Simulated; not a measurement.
# CaVO3, pressure series

Consider CaVO$_{3}$ in the cubic perovskite structure (space group Pm-3m, No. 221; a = 3.754 Å; a cell from a computed database, its experimental status unchecked).

Cell and atoms are relaxed at each pressure.

Calculations: PBEsol, no spin-orbit coupling.

```json
[
 {"P (GPa)": "-2.00", "V (Å³/atom)": "10.684"},
 {"P (GPa)": "-1.00", "V (Å³/atom)": "10.630"},
 {"P (GPa)": "0.29", "V (Å³/atom)": "10.563"},
 {"P (GPa)": "0.69", "V (Å³/atom)": "10.543"},
 {"P (GPa)": "1.50", "V (Å³/atom)": "10.503"},
 {"P (GPa)": "3.00", "V (Å³/atom)": "10.430"},
 {"P (GPa)": "5.00", "V (Å³/atom)": "10.336"},
 {"P (GPa)": "7.50", "V (Å³/atom)": "10.226"},
 {"P (GPa)": "10.00", "V (Å³/atom)": "10.121"}
]
```

Fit a third-order Birch–Murnaghan equation of state.

Least squares on P(V) = (3B₀/2)[(V₀/V)^(7/3) − (V₀/V)^(5/3)]·[1 + (3/4)(B₀′ − 4)((V₀/V)^(2/3) − 1)] gives V₀ = 10.58 Å³/atom, B₀ = 206 GPa and B₀′ = 4.3.

Load acts through the strain it causes; cell and atoms are relaxed under it. No phonon test of stability was made. No other phases were tried under pressure. Seeded moments were not kept for the base. No Hubbard U is applied, and correlation can decide whether such a compound is a metal. All final runs are without spin polarisation. An odd electron count without spin: CaVO3. Many cubic perovskites are stable only at high temperature; tilts and polar distortions were not tested.
